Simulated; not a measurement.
The starting structures come from a database of crystals and need not be the phases stable at ambient conditions.

By LDA and PBEsol, the system below comes out a metal.

Here is the system:

```yaml
crystal:
  lattice:
    - [4.10518, 0.00000, 0.00000]
    - [0.00000, 4.10518, 0.00000]
    - [0.00000, 0.00000, 2.89131]
  atoms:
    - { symbol: Al, position: [0.50000, 0.00000, 0.50000] }
    - { symbol: Al, position: [0.00000, 0.50000, 0.50000] }
    - { symbol: Cu, position: [0.00000, 0.00000, 0.00000] }
```

Space group of this cell: P4/mmm. The cell is taken as given; by PBEsol its mean pressure is -2.4 GPa.

The current runs along the normal of the first two printed vectors, the (001) plane. All runs by the program, plane waves and PAW, without spin-orbit coupling; the base is PBEsol.

```csv
run,mean pressure (GPa),"G/A, both spins (10¹⁵ S/m²)"
base,-2.4,0.89
all lengths scaled by 0.98,3.7,[?]
all lengths scaled by 1.02,-6.9,0.93
lda in place of pbesol,-5.1,0.93
"lengths across the current scaled by 0.98, ions clamped",1.6,0.93
"lengths across the current scaled by 1.02, ions clamped",-5.5,0.88
"lengths along the current scaled by 0.97, ions clamped",0.5,0.84
"lengths along the current scaled by 1.03, ions clamped",-4.7,0.95
```

### Question
Some entries are withheld; supply them.

### Answer

- all lengths scaled by 0.98, G/A, both spins (10¹⁵ S/m²): 0.90
